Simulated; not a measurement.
**KTaO3: response to strain**

Start from KTaO₃ in the cubic perovskite structure (space group Pm-3m, No. 221; a = 3.952 Å). Axes: x, y, z lie along the cube axes.

Strains are applied to the cell and any free atomic positions relax.

Level of theory: LDA, PAW, 420 eV (without spin-orbit coupling).

Candidates:
(a) tensor shear ε_xy = +1.33 %
(b) tensor shear ε_xy = +1.67 %
(c) tensor shear ε_xy = +1.00 %
(d) tensor shear ε_xy = +2.00 %
(e) tensor shear ε_xy = +0.33 %

Notes on the quantities. energy relative to the base: free energy F.

### Question
Order them by energy relative to the base, highest first.

### Answer
(d) tensor shear ε_xy = +2.00 % (+6.3 meV/atom), (b) tensor shear ε_xy = +1.67 % (+4.4 meV/atom), (a) tensor shear ε_xy = +1.33 % (+2.8 meV/atom), (c) tensor shear ε_xy = +1.00 % (+1.6 meV/atom), (e) tensor shear ε_xy = +0.33 % (+0.2 meV/atom)

No phonon test of stability was made.
